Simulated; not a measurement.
Base system: MgTe in the wurtzite structure (space group P6_3mc, No. 186).

```yaml
crystal:
  lattice:
    - [4.60858, 0.00000, 0.00000]
    - [-2.30429, 3.99115, 0.00000]
    - [0.00000, 0.00000, 7.50079]
  atoms:
    - { symbol: Mg, position: [0.66667, 0.33333, 0.00081] }
    - { symbol: Mg, position: [0.33333, 0.66667, 0.50081] }
    - { symbol: Te, position: [0.66667, 0.33333, 0.62439] }
    - { symbol: Te, position: [0.33333, 0.66667, 0.12439] }
```

Computed with DFT with PBE, PAW potentials and a 420 eV plane-wave cutoff, no spin-orbit coupling, earlier PAW set.

Base values:

- Volume per atom: 34.49 Å³
- c/a ratio: 1.628

It is then changed as follows: every Te is replaced by Se, then cell and atoms are relaxed.

Q: How does this affect the volume per atom?

A: The volume per atom shrinks by 7.56 Å³ to 26.93 Å³.

Q: Estimate the effect on the c/a ratio.

A: The c/a ratio falls by 0.015 to 1.613.

Whether these cells are dynamically stable was not tested. For MgSe in this form, whether it has been made was not checked. This is not the structure that MgSe has at room temperature and ambient pressure.
